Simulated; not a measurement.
MoSi₂ (model structure, started from the fluorite type, Fm-3m, No. 225, 3 atoms in the cell): properties by level of theory

| level (code) | lattice constant a (Å) | formation enthalpy (eV/atom) |
|---|---|---|
| PBE | … | … |
| PBEsol | … | 0.292 |
| PBE-D3(BJ) | … | 0.319 |

**Question.** Complete the blanks.

**Answer.** 
- PBE, lattice constant a (Å): 5.856
- PBE, formation enthalpy (eV/atom): 0.343
- PBEsol, lattice constant a (Å): 5.798
- PBE-D3(BJ), lattice constant a (Å): 5.786

The program's density-functional and Hartree–Fock values are scalar-relativistic unless marked +SOC, with PAW data made under PBE.

Computed values are for the static lattice.

A model structure was made by putting elements into a prototype or built by hand; it is no filed structure, need not be a known phase, and can be a saddle point held by its symmetry.
